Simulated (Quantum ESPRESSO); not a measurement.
Troubleshooting Quantum ESPRESSO: a failed run on ZrO2 (Pca2_1, 12 atoms in the cell). The aim is a self-consistent single point with DFT, PBE, plane waves, GBRV 1.5 ultrasoft (PBE) pseudopotentials.

This input was run:

```fortran
&CONTROL
    calculation = 'scf',
    prefix = 'zro2',
    outdir = './tmp/',
    pseudo_dir = './',
    verbosity = 'high',
    tprnfor = .true.,
    tstress = .true.,
/
&SYSTEM
    ibrav = 0,
    nat = 12,
    ntyp = 2,
    ecutwfc = 40,
    ecutrho = 320,
    occupations = 'fixed',
    nbnd = 52,
/
&ELECTRONS
    conv_thr = 1.0d-10,
    electron_maxstep = 3,
    mixing_beta = 0.3,
/
ATOMIC_SPECIES
Zr    91.2240  zr_pbe_v1.uspp.F.UPF
O     15.9990  o_pbe_v1.2.uspp.F.UPF
CELL_PARAMETERS {angstrom}
   5.168750000     0.000000000     0.000000000
   0.000000000     4.964550000     0.000000000
   0.000000000     0.000000000     4.990416000
ATOMIC_POSITIONS {bohr}
Zr    0.295662888    6.881808082    7.064024928
Zr    9.471859019    2.499831750    2.348765184
Zr    4.588098065    6.881808082    2.348765184
Zr    5.179423841    2.499831750    7.064024928
O     2.245357936    4.346513734    4.723181380
O     7.522163971    5.035126098    0.007921636
O     2.638403017    4.346513734    0.007921636
O     7.129118889    5.035126098    4.723181380
O     3.565438522    8.749692573    5.715932167
O     6.202083385    0.631947259    1.000672423
O     1.318322432    8.749692573    1.000672423
O     8.449199475    0.631947259    5.715932167
K_POINTS {automatic}
3 3 3  0 0 0
```

Log, with long lists cut:

```
     Self-consistent Calculation

     iteration #  1     ecut=    40.00 Ry     beta= 0.30

---- Real-time Memory Report at c_bands before calling an iterative solver
           307 MiB given to the printing process from OS
            85 MiB allocation reported by mallinfo(arena+hblkhd)
------------------

     negative rho (up, down):  2.497E-01 0.000E+00

     total energy              =    -656.09064726 Ry
     estimated scf accuracy    <       4.37254342 Ry

     iteration #  2     ecut=    40.00 Ry     beta= 0.30

   [... lines left out ...]

     negative rho (up, down):  2.559E-01 0.000E+00

     total energy              =    -656.70041308 Ry
     estimated scf accuracy    <       0.21432846 Ry

     iteration #  3     ecut=    40.00 Ry     beta= 0.30

---- Real-time Memory Report at c_bands before calling an iterative solver
           357 MiB given to the printing process from OS
           114 MiB allocation reported by mallinfo(arena+hblkhd)
------------------

     negative rho (up, down):  2.591E-01 0.000E+00

     total energy              =    -656.75472251 Ry
     estimated scf accuracy    <       0.12703811 Ry
     End of self-consistent calculation

     convergence NOT achieved after   3 iterations: stopping

   JOB DONE.
```

Q: Find the mistake and give the fix.

A: The fault is an iteration limit that is too low. The loop is cut before its threshold is met, so whatever is printed at the end is not self-consistent. To fix it, raise the limit, or leave it to the default. The run ended unconverged after 3 iterations.

The sound input it was made from differs as follows (other fixes are possible):
```diff
-    electron_maxstep = 3,
```

With that input, the run converged in 15 iterations: free energy E − TS -8936.2007 eV; top of the valence band (on the code's own zero) 12.21 eV; gap on the k-point mesh 4.17 eV; pressure 22.16 GPa; largest force (vector length) 0.257 eV/Å (DFT, PBE, plane waves, GBRV 1.5 ultrasoft (PBE) pseudopotentials).

On the sound input: the starting cell comes from a database of computed structures (which also holds hypothetical and non-ambient phases and stackings), without a prior relaxation at this level. Its lattice was rescaled by a random factor within 2.5 % of one. With a pressure of about 22 GPa the cell is away from its equilibrium volume at this level.
